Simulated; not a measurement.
Ti_Hf+V_O in monoclinic HfO2 (the name describes the start): one set of geometries, relaxed with PBE, evaluated (PAW, plane waves to 420 eV, 500 eV under r2SCAN) with PBE, r2SCAN.

Set-up: 96-site cell; 2×2×2 shifted k-points; start: the Hf site; O(1) 2.05 Å away; charged states image-corrected; neutral state taken as the singlet (with PBE the triplet lies only 0.07 eV higher; it wasn't run with r2SCAN); no spin–orbit coupling; no Hubbard U; not converged in cell size; relaxed from one start, so a lower configuration may exist; flagged in the runs: a host whose relaxation on this sampling wasn't shown to rest, a strain field that reaches the edge of the cell.

```csv
quantity,PBE,r2SCAN
host gap (eV),4.04,4.54
ε(+2/+1) above the VBM (eV),2.60,2.78
ε(+1/0) above the VBM (eV),2.88,3.27
largest moment on one atom at charge +1 (μB),0.41,0.48
"neutral formation energy against hcp Hf, O2 molecule in a box, hcp Ti (eV)",7.45,8.21
```

PBE narrows the gap by 0.50 eV against r2SCAN, the highest level run, and puts both levels shown closer to the valence-band maximum.

The program is a first-principles code.
